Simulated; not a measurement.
## LiCl: energy against strain

LiCl (rock salt, Fm-3m, 17.078 Å³/atom at rest) under an equal strain ε in the (001) plane with the normal axis free, as in a coherent film. PBE in a plane-wave DFT program (PAW, default set), 420 eV, 11×11×11 Γ-centred mesh, Fermi-Dirac smearing 0.05 eV; ions are relaxed within the symmetry of each cell.

Here s stands for strain and y for E less E0.

```csv
strain (%),E less E0 (meV/atom)
-1.50,1.41
-1.00,0.61
-0.50,0.15
0.00,0.00
0.50,0.14
1.00,0.56
1.50,1.23
3.00,?
```

Question: Fit y against s with a parabola, and predict the withheld value at s = 3.00.

Answer: Least squares gives y = -0.001 - 0.0464·s + 0.5871·s². Residuals (row less fit): 0.020, -0.022, -0.019, 0.001, 0.017, 0.020, -0.020; standard error 0.025 (degrees of freedom: 4). Twice the quadratic coefficient over the volume, 2 × 0.5871 meV × 10⁴ × 0.1602 / 17.078 Å³, is twice the biaxial elastic modulus of this plane = 110 ± 2 GPa. At the withheld row, y = -0.001 - 0.0464 × 3.0 + 0.5871 × 3.0² = 5.144 meV/atom. The calculation gives 4.58 meV/atom, 0.564 meV/atom below the prediction (12.3 % of the range of y in the table). The row lies outside the fitted rows, so this is an extrapolation. From the scatter of the fitted rows alone, a prediction at this place has a standard error of 0.094 meV/atom, so the miss is 6.0 times that.

One order more, fitted to all 13 runs of the series, follows each within 0.01, so the miss is the next term of a smooth law. Rows are the converged runs of the series near zero and its far end; series whose fitted rows scatter by over a few per cent of the range, as at a crossing or softening among them, aren't shown in this form. Most that stay on the fit to the last digits aren't either.
